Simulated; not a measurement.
We consider fluorite HgF2, described by PBE (PAW).

Settings: plane-wave cutoff 500 eV, scalar-relativistic PAW data made under PBE.

Computed at the level's own relaxed cell.

Task: Predict the equilibrium volume per atom and equilibrium lattice constant a.

Result: 
equilibrium volume per atom: 14.98 Å³/atom
equilibrium lattice constant a: 5.644 Å

Note: the volume lies 6 % above that of the published cell.

Spin–orbit coupling is not included; it can shift volumes and moduli of such heavy elements.

The result took around 19 core-seconds (rough).

The program is an electronic-structure code.
